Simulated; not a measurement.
The starting structures come from a database of crystals and need not be the phases stable at ambient conditions.

# Curie temperature of FePd (P4/mmm, 2 atoms a cell, 13.7 Å³ an atom, -7 GPa at this level) from its couplings

The numbers are results of PBEsol (plane waves, PAW), not measurements.

The ferromagnetic order is imposed; it is stable against small rotations but was not shown to be the lowest.

Couplings at constrained moments on a 14×14×10 mesh. Fermi-Dirac width 0.1 eV. Tables hold the largest couplings alone.

The couplings belong to E = −Σ(i≠j) J_ij e_i·e_j (unit vectors, each pair twice).

```tsv
site	partner	distance (Å)	neighbours	J (meV)
Fe1	Fe1	2.71	4	12.8
Fe1	Fe1	3.74	2	5.40
Fe1	Fe1	3.83	4	11.5
Fe1	Fe1	4.62	8	3.37
Fe1	Fe1	5.35	8	-3.03
Fe1	Fe1	5.42	4	-1.40
Fe1	Fe1	6.06	8	-0.43
Fe1	Fe1	6.59	8	0.66
Fe1	Fe1	7.48	2	0.32
Fe1	Fe1	7.67	4	0.56
Fe1	Fe1	7.95	8	0.57
Fe1	Fe1	8.13	4	1.62
Fe1	Fe1	8.40	8	-0.44
```

The sum over all neighbours within the mesh's period is J₀ = 115.3 meV.

**Question.** Give the mean-field Curie temperature for classical moments, and say how the Tyablikov value compares.

**Answer.** k_B T = (2/3) J₀, T = 2 × 115.3 meV / (3 × 0.08617 meV/K) = 892 K. Tyablikov's decoupling gives 660 K, 74 % of it.
